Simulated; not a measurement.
Start from TiB2 (space group P6/mmm, No. 191).

```xyz
3
Lattice="3.0173 0.0000 0.0000 -1.5086 2.6130 0.0000 0.0000 0.0000 3.1849" Properties=species:S:1:pos:R:3 pbc="T T T"
Ti     0.0000     0.0000     0.0000
B      0.0000     1.7420     1.5925
B      1.5086     0.8710     1.5925
```

The values are results of Kohn–Sham DFT with the PBEsol functional, run with PAW and 420 eV plane waves, no spin-orbit coupling, earlier PAW set, not measurements.

For the base:

```
Quantity    Value
--------  -------
Pressure  0.0 GPa
```

One thing is altered: an isotropic linear strain of −1.04 %, atoms relaxed at fixed cell.

### Question
Predict the new energy relative to the base.

### Answer
The energy rises by 7.0 meV/atom.

### Question
What happens to the pressure?

### Answer
The pressure (mean of the normal stresses, compression positive) goes from zero to 8.9 GPa.

Both cells are metallic and were run on a Gamma-centred 13×13×10 k-mesh. Stability against distortions was not tested. All final runs are without spin polarisation.
